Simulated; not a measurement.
Functionals compared on monolayer InSe, in the program (plane waves, PAW). The structure was relaxed with PBE; the other rows are single points on it. Cutoff 420 eV (500 eV for r2SCAN). HSE06 used the coarser mesh 6x6x1.

Model: 4-atom slab, 9x9x1 mesh, Fermi-Dirac 0.025 eV, dipole correction, all atoms relaxed; symmetry of the start imposed; no spin, no spin-orbit, no U. These notes are the PBE run's.

```json
[
 {"functional": "PBE", "gap of the slab on its k-mesh (eV)": "1.40", "highest filled level below the top vacuum level (eV)": "5.94", "rough cost of the single point": "–"},
 {"functional": "LDA", "gap of the slab on its k-mesh (eV)": "…", "highest filled level below the top vacuum level (eV)": "…", "rough cost of the single point": "about 16 core-seconds (a rough figure)"},
 {"functional": "PBEsol", "gap of the slab on its k-mesh (eV)": "1.35", "highest filled level below the top vacuum level (eV)": "5.97", "rough cost of the single point": "roughly 18 core-seconds"},
 {"functional": "r2SCAN", "gap of the slab on its k-mesh (eV)": "1.80", "highest filled level below the top vacuum level (eV)": "6.23", "rough cost of the single point": "about 40 core-seconds (a rough figure)"}
]
```

**Question.** Some entries are withheld; supply them.

**Answer.** 
- LDA, gap of the slab on its k-mesh (eV): 1.24
- LDA, highest filled level below the top vacuum level (eV): 6.16

The program is an electronic-structure code.
